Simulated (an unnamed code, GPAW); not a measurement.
An unnamed-code input for a self-consistent single point of NiGePd (P4/nmm, 6 atoms in the cell) (DFT, PBEsol, plane waves, PAW files made with PBE):

Unnamed-code input:
```yaml
crystal:
  lattice:
    - [3.54505300, 0.00000000, 0.00000000]
    - [0.00000000, 3.54505300, 0.00000000]
    - [0.00000000, 0.00000000, 6.10538600]
  atoms:
    - { symbol: Ni, position: [0.50000000, 0.50000000, 0.00000000] }
    - { symbol: Ni, position: [0.00000000, 0.00000000, 0.00000000] }
    - { symbol: Ge, position: [0.50000000, 0.00000000, 0.24401000] }
    - { symbol: Ge, position: [0.00000000, 0.50000000, 0.75599000] }
    - { symbol: Pd, position: [0.50000000, 0.00000000, 0.63975000] }
    - { symbol: Pd, position: [0.00000000, 0.50000000, 0.36025000] }
basis:
  ecutwfc: 420.0 eV
kpoints:
  mp_grid:
    grid: [7, 7, 5]
hamiltonian:
  xc: pbesol
  pseudopotentials:
    paw: { folder: ./paw }
    kind: paw
scf:
  occupations:
    method: gaussian
    width: 0.136 eV
output:
  forces: true
  eigenvalues: true
  stress: true
```

Q: Translate this input to GPAW.

A: One input that does it (others would too):

```python
from ase import Atoms
from ase.units import GPa
from gpaw import GPAW

atoms = Atoms(['Ni', 'Ni', 'Ge', 'Ge', 'Pd', 'Pd'],
              cell=[[3.545053, 0.000000, 0.000000],
                    [0.000000, 3.545053, 0.000000],
                    [0.000000, 0.000000, 6.105386]],
              scaled_positions=[[0.500000, 0.500000, 0.000000],
                                [0.000000, 0.000000, 0.000000],
                                [0.500000, 0.000000, 0.244010],
                                [0.000000, 0.500000, 0.755990],
                                [0.500000, 0.000000, 0.639750],
                                [0.000000, 0.500000, 0.360250]],
              pbc=True)

calc = GPAW(mode={'name': 'pw', 'ecut': 850},
            xc='PBEsol',
            kpts=(7, 7, 5),
            occupations={'name': 'methfessel-paxton', 'width': 0.136, 'order': 0},
            nbands=-10,
            convergence={'forces': 0.001},
            symmetry={'symmorphic': False, 'tolerance': 0.0005},
            maxiter=150,
            txt='-')

atoms.calc = calc

energy = atoms.get_potential_energy()
print('Energy (eV):', round(energy, 6))
forces = atoms.get_forces()
print('Forces (eV/Ang):')
print(forces.round(5))
stress = atoms.get_stress()
print('Stress (GPa, Voigt):', (stress / GPa).round(4))
```

Basis settings and potentials, where a program has them, do not carry over. This input uses DFT PBEsol, plane waves, GPAW PAW datasets PBEsol (made by gpaw-setup).

The starting cell comes from a database of computed structures (which also holds hypothetical and non-ambient phases and stackings), without a prior relaxation at this level. Its lattice was rescaled by a random factor within 2.5 % of one. For this run, on top of that: lattice scaled by 0.98.
